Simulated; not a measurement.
MoTe2 with two functionals, Te → Ru

Take MoTe₂ in the 2H-MoS2 type structure (space group P6_3/mmc, No. 194; a = 3.4966 Å, c = 13.6958 Å; layered, stacked along the Cartesian z axis) as the base.

(Cell as relaxed with PBE-D3(BJ).)

Levels (PAW): PBE-D3(BJ) (420 eV, no SOC); r2SCAN+rVV10 (500 eV, no spin-orbit coupling).

Each level relaxes its own structure.

```csv
base,PBE-D3(BJ),r2SCAN+rVV10
volume per atom,24.17 Å³,25.68 Å³
lattice parameter a,3.497 Å,3.542 Å
band gap,0.60 eV,0.87 eV
```

One thing is altered: every Te is replaced by Ru; the structure is relaxed again.

```json
[
 {"quantity": "c/a ratio", "PBE-D3(BJ)": "4.784", "r2SCAN+rVV10": "___"},
 {"quantity": "shortest interatomic distance", "PBE-D3(BJ)": "2.661 Å", "r2SCAN+rVV10": "___"}
]
```

Task: Predict the r2SCAN+rVV10 column.

Result: 
- c/a ratio, r2SCAN+rVV10: 4.780
- shortest interatomic distance, r2SCAN+rVV10: 2.658 Å

PBE-D3(BJ)'s c/a ratio lies 0.004 above r2SCAN+rVV10's; PBE-D3(BJ)'s shortest interatomic distance lies 0.003 Å above r2SCAN+rVV10's (0.1 %). Neither level is exact; r2SCAN+rVV10 is the comparison here, not a measurement.

Spin-orbit coupling, missing from the scalar runs, can matter with Te. Stability against distortions was not tested. As relaxed here, MoRu2 is a hypothetical phase, not in the database extracts checked. The final runs are not spin-polarised. MoRu2 changed shape or symmetry markedly on relaxing and may have left the parent's structure type. The program warned that a D3 coordination switch lies within reach, so dispersion energies are less smooth here.
